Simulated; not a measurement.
MoSi2: response to strain

Start from MoSi2 (space group I4/mmm, No. 139; a = 3.2168 Å, c = 7.8746 Å; relaxed with 0.1 eV smearing). Axes: x, y, z lie along a, b, c of the conventional cell.

Strains are applied to the cell and any free atomic positions relax; under biaxial strain the out-of-plane vector relaxes too.

All numbers come from PBE, scalar-relativistic without spin-orbit coupling.

Notes on the quantities. pressure: mean of the normal stresses, compression positive; energy relative to the base: free energy F.

| variant | pressure | energy relative to the base | volume per atom |
|---|---|---|---|
| base | 0.0 GPa | 0 meV/atom | 13.58 Å³ |
| biaxial strain +0.84 %, plane normal [001], relaxed out of plane | -2.5 GPa | +2.8 meV/atom | 13.77 Å³ |
| biaxial strain +3.64 %, plane normal [001], relaxed out of plane | -9.7 GPa | ? | 14.42 Å³ |
| uniaxial strain ε_xx = +0.47 % | -0.9 GPa | +0.4 meV/atom | 13.64 Å³ |
| uniaxial strain ε_xx = +1.91 % | -3.5 GPa | +5.8 meV/atom | 13.84 Å³ |
| uniaxial strain ε_xx = +5.48 % | ? | +45 meV/atom | 14.32 Å³ |

**Question.** What belongs in the blanks?

**Answer.** 
- biaxial strain +3.64 %, plane normal [001], relaxed out of plane, energy relative to the base: +48 meV/atom
- uniaxial strain ε_xx = +5.48 %, pressure: -9.1 GPa

No phonon test of stability was made. All final runs are without spin polarisation.
